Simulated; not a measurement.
A 73-atom cell of H interstitial in alpha quartz, charge 0, off equilibrium (a step of a relaxation). Level of theory: PBE, PAW (plane waves to 420 eV). 2×2×2 Γ-centred k-points, spin-polarised from a moment of 1 μB. The relaxation began from the geometry relaxed at the charge before, with small random moves. Other starts of this defect can end lower.

```
73
Lattice="10.042 0.000 0.000 -5.021 8.697 0.000 0.000 0.000 11.019" Properties=species:S:1:pos:R:3 pbc="T T T"
Si    -1.152     2.039     1.830
Si     2.401    -0.037     3.587
Si     1.347     2.228    -0.020
O     -1.035     3.196     2.961
O      0.288     1.778     1.118
O      1.409     1.130     4.128
O      0.847     3.517     4.841
O      3.419     0.616     2.477
O      2.796     2.489     0.665
Si    -1.202     2.026     7.309
Si     2.413    -0.043     9.166
Si     1.431     2.101     5.525
O     -1.031     3.169     8.460
O      0.213     1.716     6.588
O      1.456     1.045     9.894
O      0.876     3.603    10.276
O      3.347     0.686     8.042
O      2.816     3.105     6.323
Si    -3.706     6.376     1.773
Si    -0.042     4.252     3.713
Si    -1.180     6.558    -0.034
O     -3.558     7.532     2.893
O     -2.280     6.090     1.063
O     -0.998     5.402     4.359
O     -1.721     7.951     4.750
O      0.911     4.962     2.584
O      0.243     6.795     0.716
Si    -3.690     6.384     7.320
Si    -0.089     4.290     9.150
Si    -1.200     6.584     5.460
O     -3.554     7.551     8.448
O     -2.276     6.086     6.582
O     -1.049     5.389     9.864
O     -1.639     7.945    10.266
O      0.837     5.013     8.028
O      0.219     6.879     6.199
Si     3.861     2.018     1.801
Si     7.433    -0.035     3.634
Si     6.389     2.261    -0.010
O      3.956     3.189     2.921
O      5.304     1.789     1.105
O      6.482     1.066     4.359
O      5.862     3.625     4.737
O      8.384     0.657     2.514
O      7.830     2.502     0.686
Si     3.793     2.080     7.315
Si     7.403    -0.034     9.159
Si     6.330     2.251     5.469
O      4.054     3.151     8.528
O      5.205     1.813     6.560
O      6.483     1.099     9.875
O      5.935     3.660    10.319
O      8.333     0.642     8.012
O      7.729     2.540     6.231
Si     1.331     6.349     1.841
Si     4.905     4.311     3.622
Si     3.822     6.575    -0.030
O      1.458     7.548     2.932
O      2.763     6.097     1.108
O      3.946     5.403     4.367
O      3.378     7.971     4.748
O      5.832     5.007     2.485
O      5.257     6.873     0.663
Si     1.283     6.410     7.332
Si     4.958     4.307     9.192
Si     3.841     6.603     5.476
O      1.396     7.568     8.468
O      2.748     6.204     6.629
O      3.969     5.390     9.888
O      3.324     7.941    10.274
O      5.869     5.012     8.044
O      5.267     6.853     6.204
H      2.990     4.157     6.340
```

Task: Which atoms (counted from 1) feel the largest forces, and how much energy is released by the end of this relaxation?

Result: 
```json
[
 {"atom": "H73", "Fx": "-0.53", "Fy": "-1.56", "Fz": "0.10", "size (eV/Å)": "1.65"},
 {"atom": "O18", "Fx": "0.24", "Fy": "1.32", "Fz": "-0.03", "size (eV/Å)": "1.34"},
 {"atom": "Si12", "Fx": "-0.78", "Fy": "0.11", "Fz": "-0.73", "size (eV/Å)": "1.07"},
 {"atom": "O6", "Fx": "0.16", "Fy": "0.24", "Fz": "0.90", "size (eV/Å)": "0.95"},
 {"atom": "Si46", "Fx": "0.54", "Fy": "-0.07", "Fz": "0.57", "size (eV/Å)": "0.78"},
 {"atom": "O68", "Fx": "0.02", "Fy": "-0.66", "Fz": "-0.12", "size (eV/Å)": "0.67"}
]
```
Relaxation lowers the energy by 0.44 eV.
